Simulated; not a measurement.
SrTiO3, response to strain

Start from SrTiO₃ in the cubic perovskite structure (space group Pm-3m, No. 221; a = 3.891 Å). Axes: x, y, z lie along the cube axes.

Strains are applied to the cell and any free atomic positions relax; under biaxial strain the out-of-plane vector relaxes too.

The values are results of PBEsol/PAW, no spin-orbit coupling, not measurements.

Candidates:
(a) biaxial strain −1.80 %, plane normal [001], relaxed out of plane
(b) biaxial strain −1.20 %, plane normal [001], relaxed out of plane
(c) biaxial strain −3.00 %, plane normal [001], relaxed out of plane
(d) biaxial strain −0.60 %, plane normal [001], relaxed out of plane
(e) biaxial strain −2.40 %, plane normal [001], relaxed out of plane

Notes on the quantities. energy relative to the base: free energy F.

Question: Order them by energy relative to the base, lowest first.

Answer: (d) biaxial strain −0.60 %, plane normal [001], relaxed out of plane (+1.0 meV/atom), (b) biaxial strain −1.20 %, plane normal [001], relaxed out of plane (+4.3 meV/atom), (a) biaxial strain −1.80 %, plane normal [001], relaxed out of plane (+9.9 meV/atom), (e) biaxial strain −2.40 %, plane normal [001], relaxed out of plane (+18 meV/atom), (c) biaxial strain −3.00 %, plane normal [001], relaxed out of plane (+29 meV/atom)

Stability against distortions was not tested. All final runs are without spin polarisation. Many cubic perovskites are stable only at high temperature; tilts and polar distortions were not tested.
